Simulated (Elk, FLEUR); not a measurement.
## Code comparison for Sm2SO2 (P-3m1, 5 atoms in the cell)

Self-consistent single point.

```yaml
crystal:
  lattice:
    - [3.90234, 0.00000, 0.00000]
    - [-1.95117, 3.37953, 0.00000]
    - [0.00000, 0.00000, 6.73220]
  atoms:
    - { symbol: Sm, position: [0.33333, 0.66667, 0.28142], spin: 5.0 }
    - { symbol: Sm, position: [0.66667, 0.33333, 0.71858], spin: 5.0 }
    - { symbol: S, position: [0.00000, 0.00000, 0.00000] }
    - { symbol: O, position: [0.33333, 0.66667, 0.62930] }
    - { symbol: O, position: [0.66667, 0.33333, 0.37070] }
```
(The spins are starting values, not results.)

All programs got the same cell, k-point mesh and kind of occupations, and the same starting moments (in Elk's words: spinpol = true; swidth = 0.000734986 Ha); potentials, basis and cutoffs are each program's usual ones.

```csv
code,model,size of the net moment (μB/atom),cutoff
Elk,"PBEsol, all-electron FP-LAPW, Elk's shipped species files, APW+lo basis with extra local orbitals",2.00,rgkmax 7.5
FLEUR,"PBEsol, all-electron FLAPW (FLEUR), scalar-relativistic valence",2.00,Kmax 4.1 1/bohr
```

The spread over the programs that give each value: size of the net moment within 0.00 μB/atom.

The starting cell comes from a database of computed structures (which also holds hypothetical and non-ambient phases and stackings), without a prior relaxation at this level. Its lattice was rescaled by a random factor within 2.5 % of one. On Elk's run: Spin-orbit coupling is off. The magnetic order is the one reached from the typed start; others were not searched systematically. With U or open f shells several self-consistent states can exist. The f electrons are in the valence without U or exact exchange, which can misplace them near the Fermi level. Spin-orbit terms, which matter for f shells, are left out. Values depend on the basis (sphere radii, cutoffs, local orbitals), which need not be converged.

What does the agreement show, and what cannot be compared?

Both programs reach the same ferromagnetic state, with the two Sm moments parallel and about 5 μB on each. The equal net moments do not show that other properties agree as closely, nor that this order is the ground state. The zero of total energies and Fermi levels follows the potentials and each program's conventions, so they are not compared here. Elk and FLEUR treat all electrons, but the usual bases taken here (sphere radii, linearisation, local orbitals, empty states) were not tested for convergence, so the agreement is no proof of convergence. Site moments depend on each program's spheres or projections; the total moment of the cell does not.

Left out of this page: unnamed code (with a known weakness of the program); Quantum ESPRESSO (stopped by limits of time or memory).
